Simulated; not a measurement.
The optimised geometry of a cell with a dislocation dipole in C (diamond structure) follows.

```xyz
192
Lattice="17.497 0.000 0.000 8.384 12.372 -0.631 0.000 0.000 5.051" Properties=species:S:1:pos:R:3 pbc="T T T"
C      2.160     0.158     1.243
C      2.172     1.678     1.268
C      3.626     2.179     1.243
C      3.628     3.712     1.251
C     -0.005     0.177     0.101
C     17.483     1.686     0.086
C      1.444     2.184     0.028
C     18.940     3.704     0.028
C      2.897     4.220    -0.007
C     20.381     5.752    -0.027
C     18.209     4.202     1.305
C     18.202     5.719     1.294
C      2.160     0.158     3.768
C      2.172     1.678     3.793
C      3.626     2.179     3.769
C      3.628     3.712     3.776
C     -0.005     0.177     2.627
C     17.483     1.686     2.612
C      1.444     2.184     2.553
C     18.940     3.704     2.553
C      2.897     4.220     2.518
C     20.381     5.752     2.498
C     18.209     4.202     3.831
C     18.202     5.719     3.820
C      6.507     0.076     1.197
C      6.531     1.626     1.248
C      8.000     2.122     1.325
C      8.002     3.690     1.311
C      4.317     0.117    -0.077
C      4.345     1.657    -0.032
C      5.809     2.155    -0.017
C      5.814     3.705    -0.009
C      7.273     4.217     0.023
C      7.267     5.781    -0.003
C      5.084     4.224     1.246
C      5.071     5.768     1.223
C      6.507     0.076     3.723
C      6.531     1.626     3.774
C      8.000     2.122     3.851
C      8.002     3.690     3.836
C      4.317     0.117     2.448
C      4.345     1.657     2.493
C      5.809     2.155     2.509
C      5.814     3.705     2.517
C      7.273     4.217     2.549
C      7.267     5.781     2.522
C      5.084     4.224     3.772
C      5.071     5.768     3.749
C      6.525     6.294     1.230
C      6.491     7.845     1.170
C      7.947     8.393     1.180
C      7.812     9.931     0.967
C      4.331     6.276    -0.052
C     21.789     7.817    -0.109
C      5.731     8.352    -0.133
C     23.123     9.897    -0.258
C      7.035    10.435    -0.329
C     24.466    11.981    -0.423
C     22.379    10.403     0.987
C     22.297    11.947     0.891
C      6.525     6.294     3.756
C      6.491     7.845     3.696
C      7.947     8.393     3.706
C      7.812     9.931     3.492
C      4.331     6.276     2.473
C     21.789     7.817     2.417
C      5.731     8.352     2.393
C     23.123     9.897     2.268
C      7.035    10.435     2.197
C     24.466    11.981     2.103
C     22.379    10.403     3.513
C     22.297    11.947     3.417
C     10.969     0.054     1.489
C     10.935     1.605     1.430
C     12.389     2.131     1.437
C     12.376     3.676     1.414
C      8.734     0.015     0.126
C      8.732     1.589     0.100
C     10.193     2.119     0.138
C     10.187     3.682     0.111
C     11.646     4.194     0.143
C     11.651     5.745     0.151
C      9.457     4.210     1.349
C      9.460     5.777     1.334
C     10.969     0.054     4.015
C     10.935     1.605     3.955
C     12.389     2.131     3.962
C     12.376     3.676     3.939
C      8.734     0.015     2.651
C      8.732     1.589     2.625
C     10.193     2.119     2.663
C     10.187     3.682     2.637
C     11.646     4.194     2.669
C     11.651     5.745     2.677
C      9.457     4.210     3.875
C      9.460     5.777     3.860
C     10.928     6.273     1.412
C     10.953     7.823     1.463
C     12.437     8.316     1.499
C     12.555     9.877     1.637
C      8.728     6.310     0.035
C      8.726     7.884     0.009
C     10.233     8.365     0.205
C     10.382     9.917     0.423
C     11.159    10.428    -0.808
C     11.243    11.989    -0.694
C      9.102    10.575     0.699
C      9.111    12.041     0.705
C     10.928     6.273     3.937
C     10.953     7.823     3.988
C     12.437     8.316     4.025
C     12.555     9.877     4.162
C      8.728     6.310     2.560
C      8.726     7.884     2.534
C     10.233     8.365     2.730
C     10.382     9.917     2.948
C     11.159    10.428     1.718
C     11.243    11.989     1.831
C      9.102    10.575     3.225
C      9.111    12.041     3.231
C     15.343     0.109     1.471
C     15.312     1.645     1.423
C     16.754     2.180     1.366
C     16.748     3.697     1.354
C     13.168     0.082     0.243
C     13.129     1.623     0.187
C     14.576     2.147     0.162
C     14.563     3.679     0.142
C     16.017     4.196     0.107
C     16.015     5.715     0.107
C     13.831     4.187     1.409
C     13.834     5.720     1.416
C     15.343     0.109     3.996
C     15.312     1.645     3.948
C     16.754     2.180     3.891
C     16.748     3.697     3.880
C     13.168     0.082     2.768
C     13.129     1.623     2.712
C     14.576     2.147     2.687
C     14.563     3.679     2.667
C     16.017     4.196     2.632
C     16.015     5.715     2.632
C     13.831     4.187     3.935
C     13.834     5.720     3.942
C     15.288     6.221     1.392
C     15.300     7.742     1.417
C     16.733     8.231     1.323
C     16.742     9.697     1.329
C     13.115     6.242     0.167
C     13.143     7.783     0.212
C     14.601     8.283     0.198
C     14.685     9.844     0.311
C     15.462    10.355    -0.920
C     15.611    11.906    -0.702
C     13.289    10.394     0.392
C     13.406    11.956     0.529
C     15.288     6.221     3.917
C     15.300     7.742     3.943
C     16.733     8.231     3.849
C     16.742     9.697     3.855
C     13.115     6.242     2.692
C     13.143     7.783     2.737
C     14.601     8.283     2.723
C     14.685     9.844     2.837
C     15.462    10.355     1.606
C     15.611    11.906     1.824
C     13.289    10.394     2.917
C     13.406    11.956     3.055
C     19.645     6.254     1.237
C     19.614     7.790     1.189
C     21.043     8.324     1.138
C     20.962     9.868     1.041
C     17.474     6.214     0.048
C     17.464     7.723     0.033
C     18.875     8.291    -0.074
C     18.809     9.837    -0.168
C     20.218    10.375    -0.239
C     20.113    11.920    -0.364
C     18.032    10.341     1.062
C     17.897    11.879     0.848
C     19.645     6.254     3.763
C     19.614     7.790     3.715
C     21.043     8.324     3.663
C     20.962     9.868     3.567
C     17.474     6.214     2.574
C     17.464     7.723     2.559
C     18.875     8.291     2.451
C     18.809     9.837     2.357
C     20.218    10.375     2.286
C     20.113    11.920     2.161
C     18.032    10.341     3.587
C     17.897    11.879     3.374
```

k-points: Γ-centred 1×1×4 mesh; occupations: Fermi-Dirac, 0.050 eV; spin polarisation not allowed. Scalar-relativistic, no spin-orbit coupling.

Q: What energy per length of line does PBE give over the perfect cell, and how are the core atoms bonded?

A: 
* **energy over the perfect cell per length of line (core and elastic energy of this array, and the fault between the partials)**: 1.484 eV/Å
* **number of neighbours within 1.829 Å**: 3 for 4 atoms, 4 for 188 atoms
* **mean C-C distance (least to greatest)**: 1.544 Å (1.465 to 1.643)
* **electronic character of the cell**: no gap resolved at this smearing
